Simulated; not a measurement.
Base system: YOF (space group R-3m, No. 166; a = 3.820 Å, c = 19.110 Å (hexagonal axes)).

(Cell as relaxed with PBE.)

Levels (PAW): PBE (420 eV, no spin-orbit coupling); PBEsol (420 eV, no spin-orbit coupling).

Each level relaxes its own structure.

```
quantity                                     PBE  PBEsol
-------------------  ---------------------------  ------
volume per atom                         13.41 Å³       …
lattice parameter a                      3.820 Å       …
lattice parameter c                     19.110 Å       …
band gap                                 4.99 eV       …
gap character        direct at H₀–L (14 % along)       …
```

Given the PBE results, estimate those of PBEsol.


- volume per atom, PBEsol: 12.90 Å³
- lattice parameter a, PBEsol: 3.774 Å
- lattice parameter c, PBEsol: 18.818 Å
- band gap, PBEsol: 4.96 eV
- gap character, PBEsol: direct at H₀–L (14 % along)

PBE's volume per atom lies 0.516 Å³ above PBEsol's (4.0 %); PBE's lattice parameter a lies 0.0453 Å above PBEsol's (1.2 %); PBE's lattice parameter c lies 0.292 Å above PBEsol's (1.5 %); PBE's band gap lies 0.03 eV above PBEsol's; the two agree on the gap character. Neither level is exact; PBEsol is the comparison here, not a measurement.

No phonon test of stability was made.
